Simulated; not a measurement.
Starting geometry of a relaxation of a model of amorphous Si24O30C8N6H6, as a machine-learned potential (CHGNet) left it. It is a model cell: composition and starting density were chosen by hand, and all elements were melted together.

```
CELL_PARAMETERS angstrom
     10.03839     0.00000     0.00000
      0.00000    10.03839     0.00000
      0.00000     0.00000    10.03839
ATOMIC_POSITIONS crystal
  Si 0.13160 0.79461 0.41834
  Si 0.51350 0.43735 0.75190
  Si 0.58918 0.20874 0.99040
  Si 0.70248 0.03676 0.31482
  Si 0.06441 0.91509 0.12420
  Si 0.14526 0.28401 0.22495
  Si 0.30191 0.80007 0.62874
  Si 0.38543 0.67106 0.94897
  Si 0.88172 0.61304 0.45270
  Si 0.25771 0.27214 0.64462
  Si 0.36785 0.46151 0.19550
  Si 0.74666 0.25417 0.79781
  Si 0.83802 0.10488 0.56973
  Si 0.21686 0.00896 0.81186
  Si 0.62161 0.29359 0.20293
  Si 0.43436 0.91570 0.33747
  Si 0.27257 0.97971 0.48533
  Si 0.97601 0.37069 0.64255
  Si 0.40051 0.96660 0.03279
  Si 0.92325 0.88388 0.77657
  Si 0.83763 0.04679 0.03649
  Si 0.70668 0.62945 0.67378
  Si 0.31683 0.64834 0.42824
  Si 0.89125 0.45582 0.19974
  O  0.57698 0.69850 0.75649
  O  0.26936 0.34585 0.13652
  O  0.40343 0.98800 0.19229
  O  0.08673 0.18360 0.10721
  O  0.22867 0.16431 0.76689
  O  0.03031 0.39183 0.25278
  O  0.51030 0.40339 0.24518
  O  0.74449 0.99550 0.16265
  O  0.92388 0.47327 0.52482
  O  0.40059 0.35023 0.67269
  O  0.98768 0.73398 0.47209
  O  0.11091 0.83706 0.25817
  O  0.48564 0.08528 0.96166
  O  0.42350 0.74470 0.30431
  O  0.45141 0.81678 0.99904
  O  0.24592 0.98954 0.97587
  O  0.13931 0.38407 0.65220
  O  0.76921 0.35394 0.22800
  O  0.29104 0.52196 0.32563
  O  0.07946 0.93386 0.77582
  O  0.73698 0.66588 0.51503
  O  0.85474 0.96977 0.65920
  O  0.60900 0.17149 0.30983
  O  0.95372 0.21835 0.57960
  O  0.96850 0.62789 0.75103
  O  0.65269 0.47316 0.66764
  O  0.39881 0.58330 0.09212
  O  0.86418 0.58869 0.29101
  O  0.83018 0.05954 0.41262
  O  0.58493 0.32058 0.85836
  C  0.89085 0.36631 0.80324
  C  0.00085 0.08433 0.10799
  C  0.68630 0.17621 0.64153
  C  0.48902 0.60578 0.81422
  C  0.90304 0.42504 0.92131
  C  0.24727 0.17880 0.47507
  C  0.87038 0.70323 0.74975
  C  0.95177 0.82698 0.01422
  N  0.86391 0.90605 0.93803
  N  0.90325 0.47683 0.03141
  N  0.74689 0.15782 0.94401
  N  0.59973 0.92060 0.38145
  N  0.20190 0.22344 0.36869
  N  0.34848 0.92081 0.74316
  H  0.64287 0.84073 0.42791
  H  0.63692 0.24948 0.57672
  H  0.42841 0.71081 0.20988
  H  0.61122 0.09918 0.66445
  H  0.95362 0.71885 0.99416
  H  0.43392 0.97316 0.72200
```

All values below come from PBE, scalar-relativistic without spin-orbit coupling (plane waves to 420 eV, PAW). Sampling: the zone centre alone; Fermi-Dirac width 0.02 eV; no spin polarisation. The cell may change its volume, not its shape.

Cut-offs for bonds: Si-Si 2.60 Å, Si-O 2.02 Å, Si-C 2.19 Å, Si-N 2.00 Å, Si-H 1.70 Å, O-O 1.58 Å, O-C 1.64 Å, O-N 1.64 Å, O-H 1.20 Å, C-C 1.78 Å, C-N 1.72 Å, C-H 1.32 Å, N-N 1.70 Å, N-H 1.28 Å, H-H 0.90 Å. Two cations that share two anions don't count as bonded, nor two that share one unless they lie closer than Si-Si 2.38 Å, Si-C 2.00 Å, C-C 1.63 Å.

Problem. What does the relaxation do?

Solution. The energy falls by 49 meV/atom in 53 steps, and the largest force component goes from 2.63 to 0.020 eV/Å. The run converged. The volume changes by +1.7 %, to 1029.0 Å³ (the energy change holds a step of up to some meV/atom where a fresh plane-wave basis is taken at the new cell). Stress components of up to 1.5 GPa stay. Mean coordination at one set of cut-offs (metal atoms count anions alone where O, N, F or Cl are present): Si 3.88 to 3.88, O 2.03 to 2.03, C 3.00 to 3.00, N 2.67 to 2.67, H 1.00 to 1.00. A later run seeded with moments lost them.

Problem. Which 12 atoms move most, and how (Å, apart from the cell's own change and a common shift)?

Solution. 
```csv
atom,dx,dy,dz
H73,-1.19,-0.02,0.18
O30,-0.72,-0.68,-0.03
O42,-0.55,0.60,-0.50
H74,0.02,-0.93,0.20
O28,0.17,-0.63,0.65
O26,-0.70,0.30,0.24
O36,0.00,-0.57,-0.55
Si5,-0.44,-0.48,-0.24
O31,-0.54,-0.20,-0.36
C62,-0.52,-0.27,-0.25
N68,-0.11,-0.59,0.08
O51,-0.52,-0.07,-0.23
```
